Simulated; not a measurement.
Starting structure for H2O on monolayer 1H MoS2, one in a 3x3 cell, started at the site 'over Mo at depth 1.6 Å'.

Host crystal: monolayer 1H MoS2, with a band gap (PBE, scalar-relativistic without spin-orbit coupling).

```yaml
crystal:
  lattice:
    - [9.55396, 0.00000, 0.00000]
    - [-4.77698, 8.27397, 0.00000]
    - [0.00000, 0.00000, 22.50000]
  atoms:
    - { symbol: Mo, position: [0.11111, 0.22222, 0.50000] }
    - { symbol: Mo, position: [0.11111, 0.55556, 0.50000] }
    - { symbol: Mo, position: [0.11111, 0.88889, 0.50000] }
    - { symbol: Mo, position: [0.44444, 0.22222, 0.50000] }
    - { symbol: Mo, position: [0.44444, 0.55556, 0.50000] }
    - { symbol: Mo, position: [0.44444, 0.88889, 0.50000] }
    - { symbol: Mo, position: [0.77778, 0.22222, 0.50000] }
    - { symbol: Mo, position: [0.77778, 0.55556, 0.50000] }
    - { symbol: Mo, position: [0.77778, 0.88889, 0.50000] }
    - { symbol: S, position: [0.22222, 0.11111, 0.56945] }
    - { symbol: S, position: [0.22222, 0.44444, 0.56945] }
    - { symbol: S, position: [0.22222, 0.77778, 0.56945] }
    - { symbol: S, position: [0.55556, 0.11111, 0.56945] }
    - { symbol: S, position: [0.55556, 0.44444, 0.56945] }
    - { symbol: S, position: [0.55556, 0.77778, 0.56945] }
    - { symbol: S, position: [0.88889, 0.11111, 0.56945] }
    - { symbol: S, position: [0.88889, 0.44444, 0.56945] }
    - { symbol: S, position: [0.88889, 0.77778, 0.56945] }
    - { symbol: S, position: [0.22222, 0.11111, 0.43055] }
    - { symbol: S, position: [0.22222, 0.44444, 0.43055] }
    - { symbol: S, position: [0.22222, 0.77778, 0.43055] }
    - { symbol: S, position: [0.55556, 0.11111, 0.43055] }
    - { symbol: S, position: [0.55556, 0.44444, 0.43055] }
    - { symbol: S, position: [0.55556, 0.77778, 0.43055] }
    - { symbol: S, position: [0.88889, 0.11111, 0.43055] }
    - { symbol: S, position: [0.88889, 0.44444, 0.43055] }
    - { symbol: S, position: [0.88889, 0.77778, 0.43055] }
    - { symbol: O, position: [0.11111, 0.22222, 0.62190] }
    - { symbol: H, position: [0.22044, 0.31528, 0.62856] }
    - { symbol: H, position: [0.12738, 0.12916, 0.62856] }
```

All values below come from PBE (plane waves to 420 eV, PAW).

Set-up: 30 atoms; mesh 2x2x1; 0.01 eV smearing; dipole correction on; 1 atoms held, the rest relaxed; no symmetry held; no spin, no spin-orbit, no U, no dispersion correction. Held atoms (counted from 1): 5.

Question: Which atoms move most when this structure relaxes, how far, and what energy is gained?

Answer: the energy falls by 4.74 eV. At the end no host atom lies within bonding distance. In PBE it is, or lies within 0.03 eV of, the lowest of the starts that converged. Moves over a fifth of the largest (Å, atoms counted from 1):

```tsv
atom	Δx	Δy	Δz
O28	-0.02	-0.03	2.07
H29	-0.50	0.15	1.76
H30	0.24	0.36	1.70
```

Path of the relaxation:

```json
[
 {"step": "1", "E − E_final (eV)": "4.737", "largest force component (eV/Å)": "7.029"},
 {"step": "4", "E − E_final (eV)": "1.278", "largest force component (eV/Å)": "1.390"},
 {"step": "6", "E − E_final (eV)": "0.510", "largest force component (eV/Å)": "0.912"},
 {"step": "9", "E − E_final (eV)": "0.058", "largest force component (eV/Å)": "0.155"},
 {"step": "12", "E − E_final (eV)": "0.004", "largest force component (eV/Å)": "0.093"},
 {"step": "16", "E − E_final (eV)": "0.001", "largest force component (eV/Å)": "0.025"},
 {"step": "18", "E − E_final (eV)": "0.000", "largest force component (eV/Å)": "0.059"},
 {"step": "21", "E − E_final (eV)": "0.000", "largest force component (eV/Å)": "0.013"}
]
```
